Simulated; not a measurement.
Substrate model: Si(100) 2x1 dimer surface, one row of 4 dimers, 5 layers, bottom layer H-capped and fixed, every top atom capped by H; cell 7.7 x 15.3 Å; two neighbouring H replaced by SH; about 5 Å thick over the host's atoms, 24 atoms held; the lower dihydride is canted and the layers over it are shifted sideways by a few tenths of an Å, alike in all states. The numbers are results of PBE-D3(BJ) (plane waves to 420 eV, PAW), not measurements. k mesh 2 x 1 x 1. The slab states were run without spin polarisation. No spin-orbit coupling. Results hold for this slab, coverage and mesh. Energies are static: no zero-point or thermal part. Each state was relaxed from one prepared geometry.

End state of this step: TMI exchanges a ligand with a surface S-H group and alkane forms. Atoms near the product:

```csv
atom,x (Å),y (Å),z (Å)
S(62),4.866,8.230,9.613
H(63),4.870,8.036,12.781
S(64),8.780,8.143,9.692
H(65),2.440,8.090,10.060
In(a0),4.806,10.554,10.641
C(a1),5.759,8.451,13.271
H(a2),6.019,7.822,14.130
H(a3),6.595,8.463,12.563
H(a4),5.554,9.469,13.627
C(a5),6.818,11.290,10.911
H(a6),7.086,11.240,11.974
H(a7),7.501,10.659,10.334
H(a8),6.885,12.330,10.570
C(a9),2.881,11.028,11.501
H(a10),2.774,12.114,11.605
H(a11),2.083,10.631,10.868
H(a12),2.821,10.560,12.492
```

### Question
What energy does it take to move CH4 into the gas, one a cell, with the surface relaxed behind it, and what are its closest contacts before it leaves?

### Answer
0.14 eV. Its closest contacts to the rest of the cell: H(a4)...H(a6) 2.87 Å, H(a3)...H(a6) 2.88 Å, H(a4)...H(a12) 3.15 Å.

Here TMI is trimethylindium.
